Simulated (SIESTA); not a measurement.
Worked example: self-consistent single point of NiAl (P4mm, 2 atoms in the cell) in SIESTA.

Computed with SIESTA with LDA PW92, numerical atomic orbitals TZDP, PseudoDojo LDA standard norm-conserving potentials (rewritten from UPF to PSML).

The change in words: lattice scaled by 0.98; PAO.BasisSize: DZP → TZDP. Reference geometry:
```
CELL_PARAMETERS angstrom
      2.88133     0.00000     0.00000
      0.00000     2.88133     0.00000
      0.00000     0.00000     2.88133
ATOMIC_POSITIONS crystal
  Al 0.50000 0.50000 0.51735
  Ni 0.00000 0.00000 0.00000
```

Reference input (self-consistent single point, DFT, LDA PW92, numerical atomic orbitals DZP, PseudoDojo LDA standard norm-conserving potentials (rewritten from UPF to PSML)): XC.functional = LDA; XC.authors = PW92; potentials = PseudoDojo LDA standard; PAO.BasisSize = DZP; PAO.EnergyShift = 0.005 Ry; MeshCutoff = 300 Ry; kgrid.MonkhorstPack = 4 4 4; OccupationFunction = FD; ElectronicTemperature = 100 meV; MaxSCFIterations = 150; SCF.Mixer.Method = Pulay; SCF.Mixer.Weight = 0.1. This run's input differs from it in these lines:

```diff
@@ -12,5 +12,5 @@
 %block LatticeVectors
-     2.881330000    0.000000000    0.000000000
-     0.000000000    2.881330000    0.000000000
-     0.000000000    0.000000000    2.881330000
+     2.823703000    0.000000000    0.000000000
+     0.000000000    2.823703000    0.000000000
+     0.000000000    0.000000000    2.823703000
 %endblock LatticeVectors
@@ -18,3 +18,3 @@
 %block AtomicCoordinatesAndAtomicSpecies
-     2.722462287    2.722462287    2.816948063  1
+     2.668012664    2.668012664    2.760608711  1
      0.000000000    0.000000000    0.000000000  2
@@ -24,3 +24,3 @@
 XC.authors                   PW92
-PAO.BasisSize                DZP
+PAO.BasisSize                TZDP
 PAO.EnergyShift              0.005 Ry
```

Output, abridged:

```
reinit: Reading from file input.fdf

reinit: System Name: NiAl
reinit: System Label: NiAl

POLgen: Polarization orbital for state 3p
Split-norm parameter is too small, (degenerate 2nd zeta):   0.150000

Stopping Program from Node:    0
Stopping Program from Node:    0
```

The program stopped before any SCF iteration, while it built the basis of Al. TZDP asks for a second polarization orbital, and the split-norm of 0.15 was too small to make one distinct from the first.

The starting cell has typed, rounded lattice constants, without a prior relaxation at this level. Its lattice was rescaled by up to half a per cent. One atom was moved a little off its site on purpose. For this run, on top of that: lattice scaled by 0.98.
